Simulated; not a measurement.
Take ZrO2 (space group P4_2/nmc, No. 137; a = 3.584 Å, c = 5.177 Å) as the base. Axes: x, y, z lie along a, b, c of the conventional cell.

Perturbation: compressive biaxial strain of 2.33 % in the plane normal to [001], as in epitaxy on a mismatched substrate; the out-of-plane cell vector and the atoms relax.

Levels (PAW): PBEsol (420 eV, no spin-orbit coupling); r2SCAN (500 eV, no spin-orbit coupling).

The geometry is relaxed with PBEsol.

| Property | Result |
|---|---|
| PBEsol lowest conduction level above the VBM at special points | Γ 4.14 eV; X 4.57 eV; R 4.60 eV; Z 4.69 eV |
| PBEsol pressure | 9.48 GPa |
| PBEsol smallest direct gap | 4.27 eV |

Problem. How does going to r2SCAN change the lowest conduction level above the VBM at special points, pressure and smallest direct gap?

Solution. The lowest conduction level above the VBM at special points becomes Γ 4.76 eV; X 5.16 eV; R 5.18 eV; Z 5.30 eV (PBEsol: Γ 4.14 eV; X 4.57 eV; R 4.60 eV; Z 4.69 eV); the pressure goes up by 4.237 GPa to 13.71 GPa; the smallest direct gap increases by 0.62 eV, from 4.27 eV to 4.89 eV.

Single points use the geometry relaxed with PBEsol. Their cutoffs differ, which shifts pressures a little. No phonon test of stability was made. This is not the structure that ZrO2 has at room temperature and ambient pressure.
